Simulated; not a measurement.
Most stable of the computed structures of the (111)B surface of zinc-blende CdTe (Te plane on top) against the chemical potentials. Δμ(H) counts from half an H2 molecule at 0 K; Δμ(Cd) runs from -0.93 eV (Te-rich) to 0 (Cd-rich), a span set by the bulk's formation energy. Candidates: relaxed from the ideal Te-terminated 1x1; 2x2 Te adatom at T1; 2x2 Te vacancy [spin start, no net moment]; 2x2 Te adatom at H3; H on every top atom (like top atoms buckled by 0.8 Å); 2x2 Cd adatom at T1 [spin, 0.4 μB a cell]; 2x2 with 1 H on 4 top atoms [spin start, no net moment]; 2x2 with 3 H on 4 top atoms [spin start, no net moment]; 2x2 with 2 H on 4 top atoms; 2x2 cell from a buckled start; 2x2 Te adatom at T4 (1 Te–Te bonds formed; 1 Cd–Te bonds broke); 2x2 Cd adatom at T4; Te trimer, 2x2 (like top atoms buckled by 1.1 Å). Reservoirs: Cd: hcp Cd, Te: trigonal Te. These are constructed structures in small cells; real faces may alloy, dewet or reconstruct in larger ones, and not all known structures of the face are among them. Slabs of about 16 Å with all that they carry, Fermi-Dirac smearing of 0.025 eV. Bottom of the slabs: H caps. Relaxed from the named starts with such symmetry as they have, on meshes of like density; energies extrapolated to zero smearing; no spin-orbit coupling, no U. Spin-polarised runs, if any, are marked in brackets, and their order is one that fits the cell; the others ran without spin.

The numbers are results of PBE (plane waves to 420 eV, PAW), not measurements.

| Δμ(H) (eV) | Δμ(Cd) = -0.93 eV | Δμ(Cd) = -0.70 eV | Δμ(Cd) = -0.46 eV | Δμ(Cd) = -0.23 eV | Δμ(Cd) = 0.00 eV |
|---|---|---|---|---|---|
| -2.0 | 2x2 Te vacancy | 2x2 Te vacancy | 2x2 Te vacancy | 2x2 Te vacancy | 2x2 Te vacancy |
| -1.5 | 2x2 Te vacancy | … | 2x2 Te vacancy | … | 2x2 Te vacancy |
| -1.0 | … | 2x2 Te vacancy | 2x2 Te vacancy | 2x2 Te vacancy | 2x2 Te vacancy |
| -0.5 | 2x2 Te vacancy | 2x2 Te vacancy | 2x2 Te vacancy | 2x2 Te vacancy | 2x2 Te vacancy |
| 0.0 | 2x2 with 2 H on 4 top atoms | 2x2 with 2 H on 4 top atoms | 2x2 Te vacancy | 2x2 Te vacancy | 2x2 Te vacancy |

Problem. Fill in the missing entries.

Solution. 
- -1.5, Δμ(Cd) = -0.70 eV: 2x2 Te vacancy
- -1.5, Δμ(Cd) = -0.23 eV: 2x2 Te vacancy
- -1.0, Δμ(Cd) = -0.93 eV: 2x2 Te vacancy
